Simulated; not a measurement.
Adsorption energy and surface dipole of H on the 1x1 (001) surface of C54 TiSi2 (cut with top plane 2 Si + Ti), one in a 1x1 cell, started at the site 'hollow Si-Si-Ti #2', worked from the runs' numbers; total energies count from the potentials' own zero.

Host crystal: C54 TiSi2, a metal or without a clear band gap (PBE).

Calculation: PBE (plane waves to 420 eV, PAW).

Model: 13-atom slab, 6.4 Å thick at the start under the adsorbate (thin: gaps and levels are the slab's own), 8x8x1 mesh, Fermi-Dirac 0.1 eV, dipole correction, 6 atoms held, the rest relaxed; no symmetry held; no spin, no spin-orbit, no U, no dispersion correction. At the end it is bonded to Si + Ti. In PBE it is, or lies within 0.03 eV of, the lowest of the starts that converged.

| quantity | value |
|---|---|
| slab with the adsorbate | -15103.106 eV |
| clean slab, same cell and mesh | -15087.087 eV |
| reference, ½ H2(g) | -15.872 eV |
| area of the cell | 19.88 Å² |
| change of the step from the bottom to the top vacuum level | 0.274 eV |

Q: What is the adsorption energy against this reference?

A: E(slab + adsorbate) − E(slab) − E(reference) = -0.15 eV, so in this state the adsorbate is more stable than in the reference, at a coverage of 5.03 a nm².

Q: What dipole does adsorption add to the slab along the outward normal (Helmholtz relation, ε₀ = 0.005526 e/(V·Å))?

A: p = −ε₀·A·ΔV = -0.030 e·Å = -0.14 D; its negative end points to the vacuum, which raises the vacuum level.
